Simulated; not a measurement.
Start of a relaxation of fcc Pt (0 0 1) on silicon (0 0 1) (film strained to the substrate, faces as cut), prepared with a machine-learned potential:

```yaml
crystal:
  lattice:
    - [3.86787, 0.00000, -0.10259]
    - [0.00000, 3.86787, 0.05126]
    - [0.80602, -0.56011, 28.57591]
  atoms:
    - { symbol: Si, position: [0.85484, 0.07932, 0.07778] }
    - { symbol: Si, position: [0.35272, 0.10848, 0.02916] }
    - { symbol: Si, position: [0.36928, 0.57274, 0.17219] }
    - { symbol: Si, position: [0.86637, 0.57906, 0.12466] }
    - { symbol: Si, position: [0.87645, 0.07124, 0.26757] }
    - { symbol: Si, position: [0.37532, 0.07276, 0.21988] }
    - { symbol: Si, position: [0.37676, 0.57665, 0.36300] }
    - { symbol: Si, position: [0.87812, 0.57283, 0.31525] }
    - { symbol: Si, position: [0.86749, 0.08589, 0.45847] }
    - { symbol: Si, position: [0.37132, 0.07997, 0.41078] }
    - { symbol: Si, position: [0.35301, 0.59896, 0.55440] }
    - { symbol: Si, position: [0.85600, 0.58908, 0.50552] }
    - { symbol: Pt, position: [0.34615, 0.60440, 0.68147] }
    - { symbol: Pt, position: [0.84610, 0.10435, 0.68115] }
    - { symbol: Pt, position: [0.85110, 0.60243, 0.60681] }
    - { symbol: Pt, position: [0.35061, 0.10167, 0.60409] }
    - { symbol: Pt, position: [0.34793, 0.60545, 0.82877] }
    - { symbol: Pt, position: [0.84795, 0.10570, 0.82886] }
    - { symbol: Pt, position: [0.84560, 0.60596, 0.75519] }
    - { symbol: Pt, position: [0.34546, 0.10599, 0.75518] }
    - { symbol: Pt, position: [0.35154, 0.60674, 0.97972] }
    - { symbol: Pt, position: [0.85238, 0.10830, 0.97695] }
    - { symbol: Pt, position: [0.84991, 0.60612, 0.90276] }
    - { symbol: Pt, position: [0.35010, 0.10640, 0.90241] }
```

These are PBE (plane waves to 420 eV, PAW) values and carry that method's errors. Scalar-relativistic, without spin–orbit coupling; the runs are not spin-polarised. Its k-point mesh 8×8×1, Fermi–Dirac width 0.05 eV.

Held fixed: cell quantities a, b, gamma; free forces relaxed under 0.04 eV/Å.

Q: What does it relax into, and how much energy is released?

A: The energy falls by 0.104 eV, and the end has space group Pc.

```yaml
crystal:
  lattice:
    - [3.86779, 0.00005, -0.10586]
    - [0.00033, 3.86769, 0.06356]
    - [0.77637, -0.46639, 28.37155]
  atoms:
    - { symbol: Si, position: [0.85766, 0.09344, 0.07589] }
    - { symbol: Si, position: [0.35755, 0.09412, 0.02738] }
    - { symbol: Si, position: [0.35852, 0.59299, 0.17135] }
    - { symbol: Si, position: [0.85845, 0.59335, 0.12334] }
    - { symbol: Si, position: [0.85873, 0.09288, 0.26770] }
    - { symbol: Si, position: [0.35871, 0.09293, 0.21945] }
    - { symbol: Si, position: [0.35873, 0.59303, 0.36405] }
    - { symbol: Si, position: [0.85874, 0.59289, 0.31580] }
    - { symbol: Si, position: [0.85846, 0.09340, 0.46017] }
    - { symbol: Si, position: [0.35854, 0.09309, 0.41215] }
    - { symbol: Si, position: [0.35751, 0.59402, 0.55612] }
    - { symbol: Si, position: [0.85762, 0.59348, 0.50761] }
    - { symbol: Pt, position: [0.35684, 0.59423, 0.68280] }
    - { symbol: Pt, position: [0.85682, 0.09422, 0.68372] }
    - { symbol: Pt, position: [0.85731, 0.59403, 0.60867] }
    - { symbol: Pt, position: [0.35724, 0.09405, 0.60668] }
    - { symbol: Pt, position: [0.35666, 0.59439, 0.82752] }
    - { symbol: Pt, position: [0.85665, 0.09439, 0.82807] }
    - { symbol: Pt, position: [0.85662, 0.59437, 0.75543] }
    - { symbol: Pt, position: [0.35662, 0.09437, 0.75598] }
    - { symbol: Pt, position: [0.35731, 0.59413, 0.97682] }
    - { symbol: Pt, position: [0.85738, 0.09413, 0.97484] }
    - { symbol: Pt, position: [0.85690, 0.59429, 0.89978] }
    - { symbol: Pt, position: [0.35691, 0.09429, 0.90070] }
```
